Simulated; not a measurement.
System: Sc3Al (P6₃/mmc, No. 194, 8 atoms in the cell; start mp-862259). Method: r²SCAN (PAW).

Settings: plane-wave cutoff 560 eV, 12×12×12 k mesh, Fermi–Dirac smearing 0.05 eV, spin-polarised start, scalar-relativistic PAW data made under PBE.

Cell (relaxed at this level):

Space group P6₃/mmc (No. 194); a = 6.3027 Å, b = 6.3027 Å, c = 5.0723 Å, α = 90.00°, β = 90.00°, γ = 120.00°

```tsv
atom	site	symmetry	x	y	z
Sc	6h	mm2	0.1713	0.3427	0.2500
Al	2d	-6m2	0.6667	0.3333	0.2500
```

Task: What does this level give for the bulk modulus?

Result: 
- bulk modulus: 68.8 GPa

The run finds no gap and ends ferromagnetic, with a total moment of 3.26 μB per cell of 8 atoms.

Note: the magnetic order was assumed, not searched for or taken from measurement; the bulk modulus is −V dP/dV from two relaxed cells at ±2 % in volume; the relaxation could not lower the start's symmetry, so the cell can be a saddle point above a distorted one.

Computed values are for the static lattice.

Computing time: roughly 20 core-minutes.

A start named mp-… is a Materials Project structure, which need not be a measured phase.
